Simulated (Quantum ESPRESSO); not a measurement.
## Refining one setting for Ba3NaOs2O9 (P6_3/mmc, 30 atoms in the cell)

```
Ba3NaOs2O9
1.0
    6.01941     0.00000     0.00000
   -3.00970     5.21296     0.00000
    0.00000     0.00000    14.67073
Ba Na Os O
6 2 4 18
Direct
  0.66667   0.33333   0.08832
  0.33333   0.66667   0.58832
  0.66667   0.33333   0.41168
  0.33333   0.66667   0.91168
  0.00000   0.00000   0.25000
  0.00000   0.00000   0.75000
  0.00000   0.00000   0.00000
  0.00000   0.00000   0.50000
  0.33333   0.66667   0.16115
  0.66667   0.33333   0.66115
  0.33333   0.66667   0.33885
  0.66667   0.33333   0.83885
  0.18085   0.36170   0.09100
  0.81915   0.18085   0.59100
  0.63830   0.81915   0.09100
  0.81915   0.63830   0.59100
  0.18085   0.81915   0.09100
  0.36170   0.18085   0.59100
  0.63830   0.81915   0.40900
  0.81915   0.18085   0.90900
  0.18085   0.36170   0.40900
  0.36170   0.18085   0.90900
  0.18085   0.81915   0.40900
  0.81915   0.63830   0.90900
  0.02060   0.51030   0.25000
  0.51030   0.02060   0.75000
  0.48970   0.51030   0.25000
  0.97940   0.48970   0.75000
  0.48970   0.97940   0.25000
  0.51030   0.48970   0.75000
```

Level of theory: PBEsol, GBRV 1.5 ultrasoft (PBESOL) pseudopotentials (plane waves; Quantum ESPRESSO 7.5).

The starting cell comes from a database of published, mostly measured structures (it also holds non-ambient and calculated ones), without a prior relaxation at this level. Its lattice was rescaled by a random factor within 2.5 % of one. Spin polarisation is off. In the base run, with a pressure of about -9 GPa the cell is away from its equilibrium volume at this level. Without a gap this mesh is coarse (it stands for a supercell whose shortest vector is 15 Å).

Held fixed: occupations = smearing; smearing = cold; degauss = 0.0147 Ry; K_POINTS = automatic 3 3 1 0 0 0; conv_thr = 1e-10 Ry. Moved along with it: ecutrho.

ΔF is the free energy per atom less that of the last row (46 Ry).

```json
[
 {"ecutwfc": "16 Ry", "ΔF (meV/atom)": "9307.0", "pressure (GPa)": "-289.25", "largest force (eV/Å)": "3.772", "plane waves": "3389", "iterations": "13"},
 {"ecutwfc": "20 Ry", "ΔF (meV/atom)": "3081.4", "pressure (GPa)": "-134.33", "largest force (eV/Å)": "1.858", "plane waves": "4714", "iterations": "12"},
 {"ecutwfc": "24 Ry", "ΔF (meV/atom)": "928.8", "pressure (GPa)": "-58.25", "largest force (eV/Å)": "0.593", "plane waves": "6225", "iterations": "13"},
 {"ecutwfc": "28 Ry", "ΔF (meV/atom)": "233.2", "pressure (GPa)": "-25.09", "largest force (eV/Å)": "0.934", "plane waves": "7799", "iterations": "13"},
 {"ecutwfc": "32 Ry", "ΔF (meV/atom)": "(withheld)", "pressure (GPa)": "-12.94", "largest force (eV/Å)": "1.018", "plane waves": "9522", "iterations": "13"},
 {"ecutwfc": "36 Ry", "ΔF (meV/atom)": "(withheld)", "pressure (GPa)": "-9.37", "largest force (eV/Å)": "0.984", "plane waves": "11337", "iterations": "13"},
 {"ecutwfc": "40 Ry", "ΔF (meV/atom)": "2.0", "pressure (GPa)": "-8.62", "largest force (eV/Å)": "0.985", "plane waves": "13315", "iterations": "14"},
 {"ecutwfc": "46 Ry", "ΔF (meV/atom)": "0.00", "pressure (GPa)": "-8.70", "largest force (eV/Å)": "0.988", "plane waves": "16427", "iterations": "14"}
]
```

Fill in the missing entries.


- 32 Ry, ΔF (meV/atom): 46.0
- 36 Ry, ΔF (meV/atom): 7.6
